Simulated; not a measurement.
Cell and atoms of amorphous Si₂₀B₁₀N₃₀Hf:

```
HfB10N30Si20
1.0
    9.80277     0.03674     0.01378
    0.03674     8.54440    -0.17896
    0.01378    -0.17896     9.04087
Si B N Hf
20 10 30 1
Direct
  0.15360   0.00254   0.94487
  0.06689   0.73568   0.93793
  0.91008   0.60667   0.67165
  0.87085   0.07855   0.77834
  0.40799   0.96081   0.75792
  0.18174   0.48171   0.17406
  0.88588   0.61762   0.09188
  0.61523   0.01564   0.52295
  0.83136   0.26941   0.13104
  0.48997   0.41383   0.74782
  0.05447   0.38403   0.48736
  0.42374   0.79410   0.13530
  0.33871   0.86698   0.46825
  0.74961   0.88684   0.26171
  0.05578   0.23626   0.20951
  0.77217   0.54942   0.39301
  0.54409   0.73791   0.82534
  0.77730   0.84335   0.84171
  0.37831   0.22867   0.00503
  0.18996   0.49420   0.69213
  0.85058   0.93520   0.58337
  0.51186   0.06508   0.24504
  0.26806   0.05764   0.22585
  0.64182   0.54769   0.67176
  0.26913   0.56171   0.37170
  0.36792   0.53369   0.95018
  0.78681   0.40051   0.86815
  0.65580   0.26145   0.34342
  0.61521   0.19437   0.80577
  0.51796   0.69165   0.46707
  0.14729   0.08315   0.12671
  0.77343   0.95844   0.44888
  0.46796   0.65518   0.99140
  0.77299   0.51151   0.75082
  0.57180   0.91358   0.20050
  0.63398   0.58864   0.50897
  0.51540   0.85757   0.50388
  0.51672   0.29171   0.89690
  0.79365   0.68180   0.25141
  0.25329   0.99811   0.37127
  0.03784   0.06807   0.82128
  0.56807   0.15007   0.38322
  0.31613   0.07324   0.89133
  0.06519   0.61838   0.76860
  0.82465   0.43618   0.01829
  0.74470   0.36512   0.29440
  0.88710   0.76555   0.96962
  0.11117   0.31564   0.65903
  0.19643   0.51240   0.49452
  0.39624   0.13565   0.17469
  0.06595   0.61259   0.09330
  0.27395   0.91538   0.64060
  0.55884   0.08104   0.69837
  0.30605   0.41688   0.04265
  0.03623   0.20989   0.39494
  0.38406   0.66816   0.39660
  0.84645   0.79186   0.66289
  0.33939   0.51393   0.78659
  0.75767   0.23241   0.82659
  0.91859   0.51719   0.49487
  0.11471   0.08418   0.58545
```

Methods: PBE, scalar-relativistic without spin-orbit coupling; r2SCAN, scalar-relativistic without spin-orbit coupling; HSE06, scalar-relativistic without spin-orbit coupling. Neutral PBE cell, which sets geometry, pressure and energy: sampling: a 2×2×2 Γ-centred mesh; Fermi-Dirac width 0.02 eV; no spin polarisation. The r2SCAN and HSE06 runs were spin-polarised, unlike the PBE runs behind the level spacings, so differences between their spacings may hold an effect of spin as well as of the functional. The usual formal charges leave 24 electrons over, so the level spacing at the Fermi energy parts defect or band states and needn't be the band gap. Exact exchange is cut at the faces of this 9 Å cell, which leaves hybrid gaps a finite-size error.

It comes from a melt-quench run on a machine-learned potential (CHGNet), relaxed afterwards by DFT. N atoms were pushed apart under 1.9 Å during the dynamics, to hinder bonds among them. The hot cell started wider than the set density and was brought back towards it in steps. It is the lowest in DFT energy of 2 quenches. It is a model cell: composition and starting density were chosen by hand, and all elements were melted together. No dispersion term was used. Its density started from a set value of 2.70 and ended at 2.78 g/cm³. Cooling (nominally 760 K/ps over its main leg) ran many orders faster than in experiment, which tends to leave more defects and strain. One small periodic cell is one sample of the glass; other quenches scatter about these values. Volume and shape were free in the relaxation.

Q: Give the pressure, the energy against reference phases and the spacing of the highest filled and lowest empty levels.

A: 
```yaml
Pressure on a 2×2×2 Γ-centred mesh: 0.04 GPa
Largest force and stress component on that mesh (the relaxation ran on the zone centre alone): 0.29 eV/Å and 0.3 GPa
Energy relative to beta Si3N4 + bulk hexagonal BN (AA') + silicon + HfB2 (P6/mmm) (lowest mix at this level among the phases computed, not always the ambient ones): 0.510 eV/atom
Level spacing at the Fermi energy on a 2×2×2 Γ-centred mesh (PBE): 0.38 eV
Level spacing at the Fermi energy at the zone centre (PBE): 0.61 eV
Level spacing at the Fermi energy at the zone centre (r2SCAN): 0.93 eV
Level spacing at the Fermi energy at the zone centre (HSE06): 1.45 eV
Distance between the nearest levels spread over more than a fifth of the atoms or a third of the atoms of their main element (six at least) (PBE, zone centre): 0.61 eV
```

Q: At PBE and the zone centre, how localised are the states just below and above the Fermi level (participation number: the atoms over which a state spreads)?

A: The highest filled state is spread over 20.9 atoms' worth, largest on Si14, with weights by element (charge in smoothed Voronoi cells) Si 0.48, N 0.42, B 0.10. The lowest empty state is spread over 12.6 atoms' worth, largest on Si14, with weights by element (charge in smoothed Voronoi cells) Si 0.52, N 0.30, B 0.14.

Bonds are counted up to Si-Si 2.60 Å, Si-B 2.28 Å, Si-N 2.06 Å, Si-Hf 2.89 Å, B-B 1.97 Å, B-N 1.74 Å, B-Hf 2.60 Å, N-N 1.70 Å, N-Hf 2.71 Å, Hf-Hf 3.34 Å. Two cations that share two anions don't count as bonded, nor two that share one unless they lie closer than Si-Si 2.38 Å, Si-B 2.09 Å, Si-Hf 2.81 Å, B-B 1.80 Å, B-Hf 2.53 Å, Hf-Hf 3.25 Å.

A PBE run started with 1 μB on atoms that lack a bond or may hold spare charge kept moments, at no lower energy.
